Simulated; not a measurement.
# A computed series for BaZrO3: response to strain

Base system: BaZrO3 in the cubic perovskite structure (space group Pm-3m, No. 221; a = 4.2272 Å). Axes: x, y, z lie along the cube axes.

Strains are applied to the cell and any free atomic positions relax; under biaxial strain the out-of-plane vector relaxes too.

All numbers come from PBE (PAW; 420 eV plane waves; spin-orbit coupling left out).

```csv
"biaxial strain, plane normal [001], relaxed out of plane (%)",out-of-plane strain (%)
-3,1.80
-2.4,1.41
-1.2,0.68
-0.6,?
0,0.00
```

Question: Fit ε⊥ = −νε + γε² (strains in %) to the rows shown and predict the withheld row.

Answer: Least squares on the printed values gives ν = 0.54 (the biaxial Poisson response) and γ = 0.019 (largest residual 0.00 %); this predicts 0.33 %, and the run gives 0.33 %, in agreement.

No phonon test of stability was made.
